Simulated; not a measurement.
## Short convergence ladders for CdPd (P4/mmm, 2 atoms in the cell)

```
CdPd
1.0
    3.02815     0.00000     0.00000
    0.00000     3.02815     0.00000
    0.00000     0.00000     3.68241
Cd Pd
1 1
Direct
  0.00000   0.00000   0.00000
  0.50000   0.50000   0.50000
```

Base method: LDA (PW92), default PAW files made with PBE (plane waves).

Base settings: basis.ecutwfc = 420 eV; kpoints.mp_grid.grid = 11 11 9; hamiltonian.xc = lda; hamiltonian.pseudopotentials = {kind: paw} (the program's default PAW files); scf.occupations.method = fermi_dirac; scf.occupations.width = 0.1 eV.

**Zone-centre phonons against the cutoff**

In this ladder: phonons.method = dfpt.

The mesh stays at the base's, so the ladder's end is converged at best in this setting alone.

Frequencies are those of the unrelaxed cell, without the LO-TO term of polar crystals. The 0.0 at 210 eV is that of the acoustic modes: no optical mode has a real, positive frequency there, an artefact of the too low cutoff and not a soft mode of the crystal.

Only quantities that move along the ladder and can be compared are tabulated.

```csv
basis.ecutwfc,highest zone-centre frequency (cm⁻¹)
210 eV,0.0
250 eV,185.2
295 eV,171.6
355 eV,165.6
420 eV,165.9
505 eV,165.9
630 eV,165.8
```

Coarsest basis.ecutwfc that holds the highest zone-centre frequency within 2 cm⁻¹ of the last step, with all finer ones: 355 eV; the step before is off by 5.8 cm⁻¹.

**The force threshold of a relaxation**

On CdPd (P4mm, 2 atoms in the cell): one atom moved by 0.15 angstrom.

In this ladder: relax = atoms.

The mesh stays at the base's, so the ladder's end is converged at best in this setting alone.

Only quantities that move along the ladder and can be compared are tabulated.

```tsv
relax.f_tol	free energy less the last step's (meV/atom)	largest force left (eV/Å)	relaxation steps
0.2 eV/Å	1.27	0.1678	3
0.1 eV/Å	0.00	0.0024	3
0.05 eV/Å	0.00	0.0021	3
0.03 eV/Å	0.00	0.0019	4
0.02 eV/Å	0.00	0.0019	4
0.01 eV/Å	0.00	0.0018	4
0.005 eV/Å	0.00	0.0017	4
0.002 eV/Å	0.00	0.0017	4
0.001 eV/Å	0.00	0.0000	5
```

Coarsest relax.f_tol that holds the largest force left within 0.01 eV/Å of the last step, with all finer ones: 0.1 eV/Å; the step before is off by 0.17 eV/Å.

Coarsest relax.f_tol that holds the free energy within 0.05 meV/atom of the last step, with all finer ones: 0.1 eV/Å; the step before is off by 1.3 meV/atom.

On the base run: the starting cell comes from a database of computed structures (which also holds hypothetical and non-ambient phases and stackings), without a prior relaxation at this level. Its lattice was rescaled by up to half a per cent. Spin polarisation is off. In the base run, with a pressure of about -8 GPa the cell is away from its equilibrium volume at this level.

Keys are those of the program.
